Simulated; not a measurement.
Input of the mobility step, PBEsol, finite-displacement electron-phonon coupling, linearised Boltzmann equation, Si (Fd-3m). Condition of this run: hydrostatic pressure 6 GPa (the target of the relaxation).

Input:
```
crystal:
  lattice:
    - [0.0, 2.6659479431, 2.6659479431]
    - [2.6659479431, 0.0, 2.6659479431]
    - [2.6659479431, 2.6659479431, 0.0]
  atoms:
    - { symbol: Si, position: [0.0, 0.0, 0.0] }
    - { symbol: Si, position: [0.25, 0.25, 0.25] }
kpoints:
  mp_grid: { grid: [8, 8, 8] }
hamiltonian:
  xc: pbesol
  pseudopotentials: { kind: paw }
scf:
  occupations: { method: fixed }
phonons:
  supercell: [4, 4, 4]
  carrier_mobility: { temperatures: [150, 200, 250, 300, 350, 400, 500, 600] }
```

An excerpt of its output:

```
--- Carrier mobility (electrons): potentials and phonons of a 4×4×4 supercell ---
  scattering by the run's harmonic phonons alone; scattering by impurities, by other carriers and their screening is left out, and so is spin–orbit coupling
  band edge at 7.1333 eV
  valley at (0.0000 0.4300 0.4300), 6 points alike, 0.00 meV above the edge
  a displaced site's charge and quadrupole, each over the dielectric constant: up to 0.000 e and 0.505 e·Å; the charges' sum missed by 0.100 e
  the run chose the mesh 100×100×100 (1.4 steps from a valley's bottom to the thermal energy of 150 K, as the couplings on a denser one leave too little of the memory); type phonons.carrier_mobility.mesh for another
  mobility, cm²/(V·s), of a tensor a third of its trace; what the velocities' spread within the cells of the mesh adds; mean energy transported, in kT; Lorenz number, in (k/e)²:
           mesh  steps/k_T     T (K)         cm⁻³     solution         MRTA        SERTA  in cells    energy    Lorenz
    100×100×100       1.43    150.00          few     7.4884e3     7.4621e3     7.2560e3    8.48 %     1.811     1.419
    100×100×100       1.65    200.00          few     4.0839e3     4.0731e3     3.9715e3    6.46 %     1.740     1.282
    100×100×100       1.85    250.00          few     2.4867e3     2.4817e3     2.4268e3    5.30 %     1.687     1.243
    100×100×100       2.03    300.00          few     1.6437e3     1.6411e3     1.6089e3    4.54 %     1.650     1.250
    100×100×100       2.19    350.00          few     1.1552e3     1.1537e3     1.1334e3    4.01 %     1.625     1.278
    100×100×100       2.34    400.00          few     8.5041e2     8.4949e2     8.3605e2    3.62 %     1.609     1.315
    100×100×100       2.62    500.00          few     5.0991e2     5.0949e2     5.0293e2    3.06 %     1.595     1.403
    100×100×100       2.87    600.00          few     3.3640e2     3.3618e2     3.3267e2    2.67 %     1.597     1.492
       50×50×50       0.72    150.00          few     7.9654e3     7.9369e3     7.9207e3   32.22 %     1.745     1.411
       50×50×50       0.83    200.00          few     4.2271e3     4.2154e3     4.1984e3   25.34 %     1.703     1.285
       50×50×50       0.92    250.00          few     2.5418e3     2.5364e3     2.5247e3   21.08 %     1.665     1.249
       50×50×50       1.01    300.00          few     1.6697e3     1.6668e3     1.6590e3   18.20 %     1.636     1.257
       50×50×50       1.09    350.00          few     1.1696e3     1.1680e3     1.1628e3   16.14 %     1.616     1.284
       50×50×50       1.17    400.00          few     8.5949e2     8.5849e2     8.5489e2   14.57 %     1.603     1.320
       50×50×50       1.31    500.00          few     5.1442e2     5.1396e2     5.1220e2   12.35 %     1.592     1.406
       50×50×50       1.43    600.00          few     3.3912e2     3.3887e2     3.3803e2   10.82 %     1.595     1.494
  SERTA leaves out what is scattered into a state
  not converged in the mesh: from the mesh of half the divisions the mobility moves by up to 6.37 %; 8.5 % of it stand in the velocities' spread within the cells; MRTA moves by up to 6.36 %
  the changes of the potential over all sites missed a rigid shift's by 0.01 % (the site terms' by 0.95 %)
  the long waves of the potentials, up to 0.510 1/Å, are read off 3 elongated supercells
  the phonons are corrected at the wavevectors of the elongated supercells: the repeat alone misses a frequency there by up to 9.60 %, and what leaves one of them out by up to 6.75 %
```

Scattering by harmonic phonons alone: no impurities, screening or carrier-carrier scattering, bands fixed at 0 K. From a coarser fine mesh the values given move by up to 6 %. The mesh was bound by memory.
